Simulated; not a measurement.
Calculation: PBE (plane waves to 420 eV, PAW).

Planar average of the electrostatic potential across the slab, in eV from the Fermi level, for a constructed model of the (111) surface of fcc Ag, a pseudomorphic layer of Re in the host's stacking (bottom of the slab: a bare face, its two planes held):

(z (Å), V (eV)): (3.73, 4.46); (4.02, 4.46); (4.31, 4.45); (4.59, 4.45); (4.88, 4.45); (5.17, 4.44); (5.45, 4.42); (5.74, 4.38); (6.03, 4.30); (6.31, 4.13); (6.60, 3.78); (6.89, 3.05); (7.18, 1.42); (7.46, -2.60); (7.75, -7.71); (8.04, -11.26); (8.32, -11.77); (8.61, -9.07); (8.90, -4.30); (9.19, -0.02); (9.47, 0.97); (9.76, -1.38); (10.05, -6.26); (10.33, -10.55); (10.62, -12.18); (10.91, -10.53); (11.19, -6.23); (11.48, -1.36); (11.77, 0.94); (12.06, -0.15); (12.34, -4.51); (12.63, -9.31); (12.92, -12.00); (13.20, -11.47); (13.49, -7.90); (13.78, -2.90); (14.06, 0.62); (14.35, 0.71); (14.64, -2.62); (14.93, -7.62); (15.21, -11.29); (15.50, -11.98); (15.79, -9.44); (16.07, -4.69); (16.36, -0.23); (16.65, 1.06); (16.94, -0.95); (17.22, -5.73); (17.51, -10.17); (17.80, -12.07); (18.08, -10.69); (18.37, -6.54); (18.66, -1.60); (18.94, 1.02); (19.23, 0.24); (19.52, -3.89); (19.81, -8.78); (20.09, -11.70); (20.38, -11.46); (20.67, -8.17); (20.95, -3.34); (21.24, -0.15); (21.53, -1.38); (21.81, -7.60); (22.10, -15.73); (22.39, -20.60); (22.68, -20.19); (22.96, -14.62); (23.25, -6.17); (23.54, 0.10); (23.82, 2.95); (24.11, 4.35); (24.40, 5.03); (24.69, 5.36); (24.97, 5.52); (25.26, 5.59); (25.55, 5.63); (25.83, 5.64); (26.12, 5.65); (26.41, 5.65); (26.69, 5.65); (26.98, 5.65)

Set-up: 7 atoms, 14.5 Å thick at the start with caps and adatoms; mesh 15x15x1; 0.1 eV smearing; dipole correction on; 2 atoms held, the rest relaxed; start symmetry kept, larger cells not searched; no spin, no spin-orbit, no U. In PBE it is, or lies within 0.01 eV a 1x1 cell of, the lowest of the 2 structures of its composition computed so far; subsurface sites and larger cells were not tried.

Question: The surface cell has an area of 7.45 Å². What dipole along the normal does the step between the two vacuum levels imply?

Answer: the top vacuum level lies 1.20 eV above the bottom one; p = −ε₀ A ΔV (ε₀ = 0.005526 e/(V·Å)) gives -0.05 e·Å a cell.
